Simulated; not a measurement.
**Ga(P,N) alloys, zinc blende start, 16-atom cells**

Cells and atoms relaxed. Order is of the mixed sites (0 random, negative unlike neighbours favoured); cells of high symmetry are ordered arrangements. Sheared cells and those that changed their type are left out. Enthalpies are against end members in the zinc blende type. The zinc blende type need not be the stable form of GaN, so that mixing against the stable forms can cost more.

These are PBE (plane waves to 420 eV, PAW) values and carry that method's errors. Scalar-relativistic, without spin–orbit coupling; PBE gaps are too small against experiment.

```csv
site fractions,space group,order in the first shell,volume (Å³/atom),mixing enthalpy (meV a site of the first mixed sublattice),PBE gap (eV)
"(1) P 0.625, N 0.375",R3m,-0.07,17.30,452,0.00
"(2) P 0.625, N 0.375",R3m,-0.07,17.30,452,0.00
"(3) P 0.625, N 0.375",R3m,-0.07,17.30,452,0.00
"(4) P 0.750, N 0.250",Amm2,-0.11,18.44,337,0.02
"(5) P 0.875, N 0.125",F-43m,-0.14,19.62,___,0.00
```

Fill in the missing entries.


- (5) P 0.875, N 0.125, mixing enthalpy (meV a site of the first mixed sublattice): 184
